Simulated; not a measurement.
The reference is Lu in the hcp (Mg type) structure (space group P6_3/mmc, No. 194; a = 3.506 Å, c = 5.482 Å; relaxed with 0.1 eV smearing). Axes: x lies along a and z along c of the hexagonal cell.

Calculations: DFT with PBE, PAW potentials and a 420 eV plane-wave cutoff, no spin-orbit coupling, earlier PAW set.

The change: the cell is scaled by 0.9820 in all directions, atoms relaxed at fixed cell.

**Question.** Predict the stress tensor and what it implies for the stiffness.

**Answer.** Stress of the strained cell less that of the base (GPa, compression positive):
```
    2.8     0.0     0.0
    0.0     2.8     0.0
    0.0     0.0     2.7
```

Then B = −ΔP/(ΔV/V₀) with ΔV/V₀ = -0.0530 gives secant stiffness values (nonlinear terms included at this strain): B (at held cell shape, above the free-shape value) ≈ 52 GPa.

As a check, the harmonic strain energy −½ V₀ Δσ:ε is 13 meV/atom; the computed energy rise is 13 meV/atom.

No phonon test of stability was made.
